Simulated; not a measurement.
Abridged output:

```
Pseudopotential: Sb, paw, valence charge 15
Pseudopotential: Bi, paw, valence charge 15
Pseudopotential: Te, paw, valence charge 16
Crystal: 10 atoms, lattice volume = 325.658 Å³
Basis set: ecut = 420 eV, 6373 PW (Γ), exchange–correlation on 288×288×288 points (8 copies of the dense FFT grid, shifted against one another)
Bands: 88, of which v1, the nominal top of the filled ones, is band 78 counted from 1 (77 counted from 0)
Symmetry: 12 space group operations
k-points: 85 of 729
Functional: x = pbe(κ = 0.804, μ = 0.2195149727645171), c = pbe(β = 0.06672455060314922)
SCF iter   1: F=—  HF=-79648.050495 eV  |F-HF|=—  |Δ(HF+E_count)|=         —  Δρ=1.13e-3  dr2=2.91e-2  ethr=1.77e-3  ⟨swp⟩=6.2  Hψ=28268  notcnv=0
SCF iter   2: F=—  HF=-79648.044604 eV  |F-HF|=—  |Δ(HF+E_count)|=   5.89e-3  Δρ=6.59e-4  dr2=1.35e-2  ethr=1.86e-5  ⟨swp⟩=2.0  Hψ=12210  notcnv=0  defer=20
SCF 1 converged in 12 iterations: F = -79648.044748 eV  dr2 = 2.44e-10
SCF converged after 12 iterations
Free energy (F): -79648.044748 eV
Internal energy: -79648.044052 eV  (E = F + TS)
E sigma→0 (E₀):  -79648.044400 eV
Entropy (-TS):   -0.000696 eV (-0.070 meV/atom)
Fermi energy:    9.689383 eV
  E_disp       = -4.556608  (pairwise vdW)
--- Forces (eV/Å), atoms counted from 1 ---
  atom   1  Sb     0.00000000     0.00000000    -0.00085020
  atom   2  Bi     0.00000000     0.00000000    -0.00083292
  atom   3  Sb     0.00000000    -0.00000000     0.00085020
  atom   4  Bi     0.00000000    -0.00000000     0.00083292
  atom   5  Te     0.00000000     0.00000000    -0.00004320
  atom   6  Te    -0.00000000    -0.00000000     0.00004320
  atom   7  Te     0.00000000     0.00000000    -0.00223092
  atom   8  Te     0.00000000    -0.00000000    -0.00079979
  atom   9  Te     0.00000000     0.00000000     0.00223092
  atom  10  Te     0.00000000     0.00000000     0.00079979
--- Stress (GPa, compression-positive) ---
        0.000671       0.000000       0.000000
        0.000000       0.000671       0.000000
        0.000000       0.000000      -0.003570
  P = ⅓ Tr σ = -0.0007 GPa (-0.007 kbar)
```

**Question.** What was computed, and what are the main results?

**Answer.** BiSbTe3, 10 atoms in the cell, with Kohn–Sham DFT with the PBE-D3(BJ) functional, run with PAW and 420 eV plane waves, no SOC. The last SCF converged to F = -79648.044748 eV, or -7964.8045 eV per atom, at a pressure of 0.00 GPa. The total energy compares only with runs of the same code, potentials and settings.

Each cell is one ordered arrangement of few atoms, which overstates ordering effects compared with a random alloy. Spin-orbit coupling, missing from the scalar runs, can matter with Bi, Sb and Te. Whether these cells are dynamically stable was not tested. The cell was made from Bi2Te3 by this change: x(Sb) = 0.5, 10 atoms, R-3m.
